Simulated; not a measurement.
Start of a relaxation of MoP (0 0 1) on silicon (1 1 1) (film strained to the substrate, started from cuts of the bulks and a machine-learned relaxation), prepared with a machine-learned potential:

```yaml
crystal:
  lattice:
    - [6.69935, 0.00000, 0.00128]
    - [-3.34968, 5.80181, -0.01842]
    - [-0.83316, 2.00947, 25.49359]
  atoms:
    - { symbol: Si, position: [0.94208, 0.29998, 0.02813] }
    - { symbol: Si, position: [0.62740, 0.60924, 0.02948] }
    - { symbol: Si, position: [0.41739, 0.80740, 0.03024] }
    - { symbol: Si, position: [0.99116, 0.20461, 0.11505] }
    - { symbol: Si, position: [0.66035, 0.53841, 0.11846] }
    - { symbol: Si, position: [0.33289, 0.86570, 0.11384] }
    - { symbol: Si, position: [0.99441, 0.52719, 0.14675] }
    - { symbol: Si, position: [0.66110, 0.86182, 0.14866] }
    - { symbol: Si, position: [0.32385, 0.18987, 0.14548] }
    - { symbol: Si, position: [0.98859, 0.49872, 0.23981] }
    - { symbol: Si, position: [0.65478, 0.83172, 0.24088] }
    - { symbol: Si, position: [0.32083, 0.16440, 0.23904] }
    - { symbol: Si, position: [0.98783, 0.82193, 0.27099] }
    - { symbol: Si, position: [0.65279, 0.15528, 0.27082] }
    - { symbol: Si, position: [0.31914, 0.48755, 0.27087] }
    - { symbol: Si, position: [0.98418, 0.79208, 0.36401] }
    - { symbol: Si, position: [0.64844, 0.12514, 0.36384] }
    - { symbol: Si, position: [0.31452, 0.45885, 0.36395] }
    - { symbol: Si, position: [0.98067, 0.11343, 0.39485] }
    - { symbol: Si, position: [0.64668, 0.44936, 0.39402] }
    - { symbol: Si, position: [0.31666, 0.78296, 0.39605] }
    - { symbol: Si, position: [0.97860, 0.07908, 0.48788] }
    - { symbol: Si, position: [0.64232, 0.41863, 0.48642] }
    - { symbol: Si, position: [0.32188, 0.75578, 0.49048] }
    - { symbol: Si, position: [0.97693, 0.40879, 0.51315] }
    - { symbol: Si, position: [0.65685, 0.73439, 0.52361] }
    - { symbol: Si, position: [0.31197, 0.08033, 0.52116] }
    - { symbol: Si, position: [0.95422, 0.40587, 0.60304] }
    - { symbol: Si, position: [0.76501, 0.63421, 0.61592] }
    - { symbol: Si, position: [0.29118, 0.09522, 0.61565] }
    - { symbol: Mo, position: [0.28390, 0.06261, 0.72317] }
    - { symbol: Mo, position: [0.79014, 0.07135, 0.72341] }
    - { symbol: Mo, position: [0.27521, 0.55718, 0.72371] }
    - { symbol: Mo, position: [0.77978, 0.56812, 0.72147] }
    - { symbol: P, position: [0.11874, 0.25678, 0.65921] }
    - { symbol: P, position: [0.62713, 0.25281, 0.65850] }
    - { symbol: P, position: [0.11999, 0.74359, 0.65865] }
    - { symbol: P, position: [0.60029, 0.76611, 0.66498] }
    - { symbol: Mo, position: [0.27831, 0.02273, 0.84394] }
    - { symbol: Mo, position: [0.77971, 0.02130, 0.84349] }
    - { symbol: Mo, position: [0.28139, 0.52258, 0.84343] }
    - { symbol: Mo, position: [0.77972, 0.52343, 0.84323] }
    - { symbol: P, position: [0.11683, 0.20687, 0.78427] }
    - { symbol: P, position: [0.61352, 0.21223, 0.78301] }
    - { symbol: P, position: [0.11222, 0.71105, 0.78314] }
    - { symbol: P, position: [0.61619, 0.70987, 0.78281] }
    - { symbol: Mo, position: [0.27382, 0.98419, 0.96134] }
    - { symbol: Mo, position: [0.76824, 0.97660, 0.96547] }
    - { symbol: Mo, position: [0.28283, 0.48715, 0.96516] }
    - { symbol: Mo, position: [0.78044, 0.47742, 0.96203] }
    - { symbol: P, position: [0.10659, 0.17186, 0.90472] }
    - { symbol: P, position: [0.60950, 0.16576, 0.90365] }
    - { symbol: P, position: [0.11456, 0.66936, 0.90381] }
    - { symbol: P, position: [0.61223, 0.66997, 0.90314] }
```

All values below come from PBE (plane waves to 420 eV, PAW). No spin–orbit coupling; the runs are not spin-polarised. Its k-point mesh 5×5×1, Fermi–Dirac width 0.05 eV.

Held fixed: cell quantities a, b, gamma; free forces relaxed under 0.04 eV/Å.

Problem. What does it relax into, and how much energy is released?

Solution. The energy falls by 2.679 eV, and the end has space group P1.

```yaml
crystal:
  lattice:
    - [6.69887, 0.00033, 0.08046]
    - [-3.34935, 5.80159, -0.07151]
    - [-0.53179, 1.95166, 25.99961]
  atoms:
    - { symbol: Si, position: [0.94837, 0.28007, 0.02980] }
    - { symbol: Si, position: [0.64858, 0.60141, 0.03108] }
    - { symbol: Si, position: [0.43068, 0.80290, 0.03192] }
    - { symbol: Si, position: [0.98619, 0.21474, 0.11807] }
    - { symbol: Si, position: [0.66087, 0.55380, 0.12049] }
    - { symbol: Si, position: [0.33515, 0.87036, 0.11651] }
    - { symbol: Si, position: [0.99094, 0.53908, 0.14907] }
    - { symbol: Si, position: [0.66002, 0.87315, 0.15266] }
    - { symbol: Si, position: [0.32206, 0.20101, 0.14415] }
    - { symbol: Si, position: [0.98015, 0.51331, 0.24001] }
    - { symbol: Si, position: [0.64878, 0.84531, 0.24243] }
    - { symbol: Si, position: [0.31153, 0.17407, 0.23698] }
    - { symbol: Si, position: [0.97935, 0.83577, 0.27130] }
    - { symbol: Si, position: [0.64104, 0.16922, 0.26994] }
    - { symbol: Si, position: [0.30902, 0.49969, 0.26893] }
    - { symbol: Si, position: [0.96649, 0.80651, 0.36235] }
    - { symbol: Si, position: [0.62990, 0.13881, 0.36097] }
    - { symbol: Si, position: [0.29833, 0.47461, 0.36009] }
    - { symbol: Si, position: [0.96385, 0.13436, 0.39050] }
    - { symbol: Si, position: [0.62443, 0.46073, 0.39043] }
    - { symbol: Si, position: [0.29526, 0.79655, 0.39327] }
    - { symbol: Si, position: [0.95437, 0.10361, 0.48114] }
    - { symbol: Si, position: [0.61583, 0.43372, 0.48102] }
    - { symbol: Si, position: [0.27817, 0.76731, 0.48559] }
    - { symbol: Si, position: [0.93961, 0.41873, 0.51322] }
    - { symbol: Si, position: [0.61658, 0.76111, 0.50985] }
    - { symbol: Si, position: [0.28090, 0.09617, 0.51621] }
    - { symbol: Si, position: [0.87491, 0.45754, 0.60062] }
    - { symbol: Si, position: [0.75625, 0.73654, 0.59041] }
    - { symbol: Si, position: [0.14827, 0.00717, 0.60527] }
    - { symbol: Mo, position: [0.31764, 0.04784, 0.72641] }
    - { symbol: Mo, position: [0.81596, 0.04600, 0.72679] }
    - { symbol: Mo, position: [0.31056, 0.54945, 0.72406] }
    - { symbol: Mo, position: [0.81935, 0.54638, 0.72680] }
    - { symbol: P, position: [0.14819, 0.22857, 0.66789] }
    - { symbol: P, position: [0.66038, 0.22830, 0.66899] }
    - { symbol: P, position: [0.13835, 0.70616, 0.65960] }
    - { symbol: P, position: [0.65424, 0.72892, 0.67154] }
    - { symbol: Mo, position: [0.29848, 0.01233, 0.84662] }
    - { symbol: Mo, position: [0.79967, 0.01082, 0.84575] }
    - { symbol: Mo, position: [0.30138, 0.51289, 0.84548] }
    - { symbol: Mo, position: [0.80307, 0.50977, 0.84556] }
    - { symbol: P, position: [0.14488, 0.19679, 0.78618] }
    - { symbol: P, position: [0.63736, 0.19491, 0.78677] }
    - { symbol: P, position: [0.14492, 0.70201, 0.78589] }
    - { symbol: P, position: [0.64007, 0.69328, 0.78625] }
    - { symbol: Mo, position: [0.29030, 0.96712, 0.96381] }
    - { symbol: Mo, position: [0.77239, 0.97057, 0.96557] }
    - { symbol: Mo, position: [0.29133, 0.48931, 0.96593] }
    - { symbol: Mo, position: [0.79611, 0.46478, 0.96385] }
    - { symbol: P, position: [0.12404, 0.16185, 0.90750] }
    - { symbol: P, position: [0.62165, 0.15516, 0.90784] }
    - { symbol: P, position: [0.12987, 0.66179, 0.90800] }
    - { symbol: P, position: [0.62988, 0.65660, 0.90487] }
```
